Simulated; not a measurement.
The reference is V in the bcc (W type) structure (space group Im-3m, No. 229; a = 2.997 Å).

The other end (x = 1) is Ta in the bcc (W type) structure (space group Im-3m, No. 229): 18.29 Å³/atom, gap zero.

Level of theory: DFT with PBE, PAW potentials and a 420 eV plane-wave cutoff, no spin-orbit coupling.

Base values:

- Shortest interatomic distance = 2.596 Å

The change: a fraction x = 0.75 of the V sites is given to Ta, ordered in a cell of 4 atoms (starting symmetry P4/mmm) and fully relaxed.

Starting cell:

```yaml
crystal:
  lattice:
    - [0.00000, -3.24489, 0.00000]
    - [0.00000, 0.00000, -3.24489]
    - [6.48977, 0.00000, 0.00000]
  atoms:
    - { symbol: Ta, position: [0.00000, 0.00000, 0.00000] }
    - { symbol: V, position: [0.50000, 0.50000, 0.75000] }
    - { symbol: Ta, position: [0.00000, 0.00000, 0.50000] }
    - { symbol: Ta, position: [0.50000, 0.50000, 0.25000] }
```

What does the calculation give for the shortest interatomic distance, deviation of the volume from the linear and mixing energy after the change?

The shortest interatomic distance increases by 0.167 Å (2.596 Å → 2.763 Å); the deviation of the volume from the linear (Vegard-type) interpolation amounts to +0.3 %; the mixing energy comes out as +0.02 eV/atom (to 0.01 eV only: unlike meshes or grids).

Each cell is one ordered arrangement of few atoms, which overstates ordering effects compared with a random alloy. Stability against distortions was not tested. Starting moments died away, wholly or in part, for x(Ta) = 0.75, 4 atoms, P4/mmm and the base; another magnetic solution may exist. All final runs are without spin polarisation.
